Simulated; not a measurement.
System: interstitial Al in monoclinic ZrO2 (charge state +3). The step: a concerted move, in which Al travels most (a rearrangement that moves the defect's centre by under 1 Å); the atom moves 0.78 Å along (0.12, -0.08, 0.04) of the unit cell; the moving atom starts with neighbours O at 1.80, O at 1.84, 3 O at 1.89 Å and ends with O at 1.80, O at 1.84, 3 O at 1.89 Å. DFT values are from the program (plane-wave PAW, 420 eV unless said) in a cell of 96 host sites, spin-restricted, static, with no finite-size correction. The charge state is imposed; whether it is stable for some Fermi level was not computed. Sites that were not tried may lie lower. For the PBE band: the saddle point's order was not checked, and it lies on a symmetry element of the cell, where a band can be held.

```csv
Level,Forward barrier (eV),Cost of the band or of the saddle's single point
"CHGNet universal potential (has no charge state), its own band",0.18,-
"PBE, the Γ point alone, band relaxed",0.26,about 13 core-minutes (a rough figure)
"PBE, a 2×2×2 k-point mesh shifted by half a step, same geometries",0.26,about 4 core-minutes (a rough figure)
"r2SCAN at 500 eV, the Γ point alone, same geometries",___,about 80 core-seconds (a rough figure)
```

Problem. What belongs in the gaps?

Solution. 
- r2SCAN at 500 eV, the Γ point alone, same geometries, Forward barrier (eV): 0.31

The program is a quantum-chemistry and plane-wave code.
